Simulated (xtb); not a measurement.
xtb 6.7.1, GFN2-xTB: Si(NCO)4 (O=C=N[Si](N=C=O)(N=C=O)N=C=O), 13 atoms. The geometry is a generated start, not checked to be a minimum at this level.

* **run flags**: --grad
* **method**: GFN2-xTB
* **--acc**: 1 (default)
* **--etemp (K)**: 300 (default)
* **basis functions**: 58
* **valence electrons**: 64

```xyz
13

O      3.8442     0.3395     1.0953
C      2.7685     0.2957     0.6886
N      1.6843     0.2934     0.1999
Si     0.0195    -0.0124    -0.0053
N     -0.7669     0.1820     1.4947
C     -1.5973     0.2239     2.3445
O     -2.3493     0.2872     3.2131
N     -0.1806    -1.6121    -0.5563
C     -0.4738    -2.5626    -1.2071
O     -0.7293    -3.5227    -1.7870
N     -0.6233     1.0709    -1.1557
C     -0.7168     2.0518    -1.8226
O     -0.8793     2.9656    -2.5021
```

One run each on 1 thread. Values of broydamp tried: 0.02, 0.05, 0.1, 0.2, 0.4 (default), 0.6, 0.8, 1.

### Question
Which value of broydamp needs the fewest SCC iterations, and what happens away from it?

### Answer
Fewest SCC iterations, within one of each other: 0.2 with 12, 0.4 (default) with 11, 0.6 with 11, 0.8 with 12. The count rises to 17 at 0.02. All converge to one solution.

```tsv
broydamp	SCC iterations	end
0.02	17	same solution
0.05	16	same solution
0.1	14	same solution
0.2	12	same solution
0.4 (default)	11	same solution
0.6	11	same solution
0.8	12	same solution
1	13	same solution
```
